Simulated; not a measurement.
# Response to strain in CrN

The reference is CrN (space group Pmmn, No. 59; antiferromagnetic (moments cancel)).

```
CELL_PARAMETERS angstrom
      2.96529     0.00000     0.00000
      0.00000     4.01350     0.00000
      0.00000     0.00000     5.62258
ATOMIC_POSITIONS crystal
  Cr 0.50000 0.50000 0.84930
  Cr 0.00000 0.00000 0.15070
  Cr 0.50000 0.50000 0.34930
  Cr 0.00000 0.00000 0.65070
  N  0.00000 0.50000 0.10543
  N  0.50000 0.00000 0.89457
  N  0.50000 0.00000 0.39457
  N  0.00000 0.50000 0.60543
```

Cartesian axes are those of the cell as printed.

Strains are applied to the cell and any free atomic positions relax; under biaxial strain the out-of-plane vector relaxes too.

All numbers come from PBEsol, no SOC.

Notes on the quantities. pressure: mean of the normal stresses, compression positive.

```json
[
 {"case": "base", "pressure": "0.0 GPa", "volume per atom": "8.36 Å³", "largest site moment": "1.9 μB"},
 {"case": "biaxial strain +2.58 %, plane normal [001]", "pressure": "(withheld)", "volume per atom": "(withheld)", "largest site moment": "(withheld)"},
 {"case": "biaxial strain +3.70 %, plane normal [001]", "pressure": "-12.6 GPa", "volume per atom": "(withheld)", "largest site moment": "2.0 μB"},
 {"case": "isotropic strain −4.87 %", "pressure": "57.2 GPa", "volume per atom": "7.20 Å³", "largest site moment": "1.4 μB"}
]
```

**Question.** Complete the table.

**Answer.** 
- biaxial strain +2.58 %, plane normal [001], pressure: -9.0 GPa
- biaxial strain +2.58 %, plane normal [001], volume per atom: 8.65 Å³
- biaxial strain +2.58 %, plane normal [001], largest site moment: 2.0 μB
- biaxial strain +3.70 %, plane normal [001], volume per atom: 8.78 Å³

Other magnetic orders, which the real material may have, were not ruled out. The k-mesh was thinned below the usual density for a cell of low symmetry. Without a gap, meshes like the base's 15×11×8 leave anisotropic stresses uncertain by several tenths of a GPa, and small strain energies with them. Whether these cells are dynamically stable was not tested. Seeded moments were not kept for the base.
